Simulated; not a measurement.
The reference is Ge in the diamond structure (space group Fd-3m, No. 227).

```
CELL_PARAMETERS angstrom
      0.00000     2.88084     2.88084
      2.88084     0.00000     2.88084
      2.88084     2.88084     0.00000
ATOMIC_POSITIONS crystal
  Ge 0.50000 0.50000 0.50000
  Ge 0.75000 0.75000 0.75000
```

Cartesian axes are those of the cell as printed.

Computed with PBE, no spin-orbit coupling.

Base values:

The shortest interatomic distance is 2.495 Å.

Now apply this change: a free-standing slab of 6 layers (12 atoms, 2 a layer) is cut normal to [110], with 15 Å of vacuum and the in-plane cell held at bulk.

Problem. What happens to the excess energy per area of both faces and shortest interatomic distance?

Solution. The excess energy per area of both faces (slab less bulk energy over the cell's area: twice a surface energy) amounts to 2.5 J/m² (uncertain by up to 0.08 J/m²); the shortest interatomic distance shrinks by 0.020 Å, from 2.495 Å to 2.475 Å.

The excess energy carries the mismatch between the slab's and the bulk's meshes. No phonon test of stability was made.
